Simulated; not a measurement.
Structure of amorphous Hf₁₈O₃₃N₂ (periodic cell): The frame is taken from the quench, at a set temperature of 300 K (mean kinetic temperature of the stretch 332 K), run with the CHGNet potential and a short-range wall. O and N atoms were pushed apart under 1.9 Å during the dynamics, to hinder bonds among them. The volume is set by the preparation, not predicted. It is a model cell: composition and starting density were chosen by hand, and all elements were melted together. The stretch lasted under a few ps.

```xyz
53
Lattice="8.8043 0.0000 0.0000 0.0000 8.8043 0.0000 0.0000 0.0000 8.8043" Properties=species:S:1:pos:R:3 pbc="T T T"
Hf     7.5898     7.4858     6.6058
Hf     7.5201     3.8481     8.0312
Hf     4.2149     1.8187     6.9747
Hf     1.2620     4.8538     6.3853
Hf     3.2862     5.6699     3.6044
Hf     3.1279     7.6524     0.7122
Hf     7.7798     1.6817     5.0831
Hf     4.7272     5.2645     6.8018
Hf     1.0790     1.3580     8.5086
Hf     8.7078     4.5639     2.6027
Hf     1.7910     2.1886     3.8076
Hf     5.9305     6.1321     1.8620
Hf     6.5222     0.5068     0.8808
Hf     2.6049     4.2738     0.7051
Hf     2.0882     8.2850     5.7684
Hf     5.1485     0.0769     3.8707
Hf     5.2775     3.2196     3.5516
Hf     0.6145     7.7147     2.7181
O      2.8065     2.3040     8.6335
O      0.6480     6.6908     6.4968
O      0.0944     6.1033     3.7048
O      4.0504     0.1667     5.5016
O      4.5917     6.2923     0.0600
O      2.9432     4.4717     7.5212
O      7.6768     5.1849     0.8450
O      1.7708     4.2984     4.4053
O      1.2347     0.1446     1.3259
O      2.9884     6.3184     5.8076
O      0.1402     0.6052     6.6675
O      7.7968     2.0960     0.3648
O      5.4142     3.5338     7.5131
O      8.5685     2.7643     3.6281
O      3.7543     1.8195     3.2607
O      6.6206     5.8561     6.7458
O      1.3856     3.2212     1.8206
O      6.7982     8.5592     5.1877
O      5.8818     2.1438     5.2370
O      6.6981     4.6281     3.1214
O      2.5776     7.6537     3.6646
O      4.4452     4.3575     5.0262
O      5.0551     6.7305     3.6404
O      0.7533     4.0873     8.2307
O      4.7100     8.3168     1.8034
O      7.4369     8.1626     8.4236
O      6.3929     1.4438     2.7786
O      2.2265     1.8684     5.8381
O      0.6293     0.4695     4.0629
O      8.2156     3.4270     6.1883
O      5.1814     0.7056     8.1470
O      2.3951     8.5463     7.8714
O      7.2224     7.6760     2.2097
N      4.2760     4.5707     2.0104
N      1.9588     6.1302     1.5561
```

All values below come from PBE, scalar-relativistic without spin-orbit coupling (plane waves to 420 eV, PAW). Sampling: the zone centre alone; Fermi-Dirac width 0.02 eV; no spin polarisation.

**Question.** What static pressure (without the ions' kinetic part) does the frame have on this sampling and cutoff?

**Answer.** 0.14 GPa

**Question.** What forces act on the atoms?

**Answer.** 
| atom | Fx | Fy | Fz |
|---|---|---|---|
| Hf1 | 1.72 | 1.98 | 1.40 |
| Hf2 | -0.56 | -0.10 | 1.58 |
| Hf3 | -0.65 | 0.86 | -0.55 |
| Hf4 | 2.09 | -1.36 | -1.05 |
| Hf5 | -0.45 | 0.73 | 0.94 |
| Hf6 | 0.74 | -0.54 | 0.17 |
| Hf7 | 1.36 | -0.66 | 1.00 |
| Hf8 | -2.31 | 0.98 | -0.12 |
| Hf9 | -0.68 | -0.10 | -0.40 |
| Hf10 | -0.50 | -1.35 | -0.51 |
| Hf11 | 1.33 | 1.15 | -0.09 |
| Hf12 | -0.49 | -0.96 | -0.52 |
| Hf13 | -0.71 | -0.17 | 0.23 |
| Hf14 | 1.59 | 0.55 | -0.07 |
| Hf15 | 0.17 | -0.06 | -0.36 |
| Hf16 | -0.18 | -1.15 | -1.03 |
| Hf17 | -0.09 | 0.84 | -1.66 |
| Hf18 | -0.61 | -0.75 | 0.36 |
| O19 | 0.72 | -1.28 | -0.56 |
| O20 | -0.90 | 1.15 | -0.15 |
| O21 | -0.22 | 0.60 | 1.10 |
| O22 | -0.55 | 0.05 | 1.80 |
| O23 | -0.39 | 0.71 | -0.83 |
| O24 | 0.58 | 0.91 | -1.27 |
| O25 | -0.89 | -0.46 | -0.17 |
| O26 | 0.29 | -0.99 | -0.32 |
| O27 | 0.83 | 1.18 | -1.55 |
| O28 | 0.39 | 0.21 | 0.21 |
| O29 | 0.00 | 0.07 | -0.07 |
| O30 | 0.31 | 0.47 | -1.35 |
| O31 | 0.70 | -0.95 | 0.57 |
| O32 | 0.03 | 0.40 | 0.27 |
| O33 | -0.45 | -0.07 | 0.47 |
| O34 | 0.07 | -1.70 | 0.61 |
| O35 | -0.21 | -0.87 | 1.19 |
| O36 | -0.20 | 0.28 | -1.16 |
| O37 | -1.44 | -0.23 | 0.58 |
| O38 | 0.39 | -0.32 | -0.05 |
| O39 | -1.20 | 0.62 | 0.27 |
| O40 | 0.09 | -0.27 | -1.12 |
| O41 | 0.09 | 0.16 | 0.75 |
| O42 | -1.30 | -0.38 | -0.44 |
| O43 | -0.05 | 0.62 | -0.84 |
| O44 | 0.40 | -0.89 | -0.30 |
| O45 | -0.53 | 0.16 | 0.77 |
| O46 | 0.41 | -0.13 | -0.51 |
| O47 | 0.28 | -0.45 | 0.92 |
| O48 | 0.44 | 0.20 | 0.18 |
| O49 | 0.12 | 0.08 | 0.58 |
| O50 | 0.03 | 0.23 | -1.12 |
| O51 | 1.11 | 1.26 | -0.17 |
| N52 | -0.34 | -0.86 | 1.96 |
| N53 | -0.39 | 0.59 | 0.43 |
(forces in eV/Å)
